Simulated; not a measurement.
## Na under load (space group P6_3/mmc): resistivity and electron-phonon coupling

Given:

```
CELL_PARAMETERS angstrom
      3.16177     0.00000     0.00000
     -1.58088     2.73817     0.00000
      0.00000     0.00000     5.07978
ATOMIC_POSITIONS crystal
  Na 0.33333 0.66667 0.25000
  Na 0.66667 0.33333 0.75000
```

Level of theory: PBEsol, DFPT electron-phonon coupling, linearised Boltzmann equation (plane waves, PAW, scalar-relativistic). Condition of this run: hydrostatic pressure 10 GPa (the target of the relaxation). Geometry: relaxed with this functional, without spin-orbit coupling, then loaded as said.

```json
{
 "resistivity at 273 K": "1.21 (x), 1.21 (y), 1.14 (z) μΩ·cm",
 "electron mean free path at 273 K (weighted by the current that each state carries)": "85 (x), 85 (y), 88 (z) nm",
 "resistivity times mean free path for one path shared by all states (from the Fermi surface's area)": "10.0 ×10⁻¹⁶ Ω·m²",
 "density of states at the Fermi level": "0.36 states/(eV·spin·cell)",
 "drude_plasma_energy": "7.5 eV"
}
```

A metal at this level (no band gap). Only scattering by harmonic phonons is included (no impurities, grain boundaries, electron-electron scattering or thermal expansion). Spin-orbit coupling is left out. The run warned that the eigensolver left some states short of its tolerance. Halving the electron mesh (32x32x16) moves the resistivity by up to 3 % at 273 K, the mean free path by up to 8 %. Smearing 0.20 eV; phonons on a 5x5x3 q mesh, which this run doesn't test and which matters most at low temperature.

Na under load (space group P6_3/mmc) is not the form stable at room temperature and pressure; it is a metastable, high-pressure, high- or low-temperature or hypothetical form.
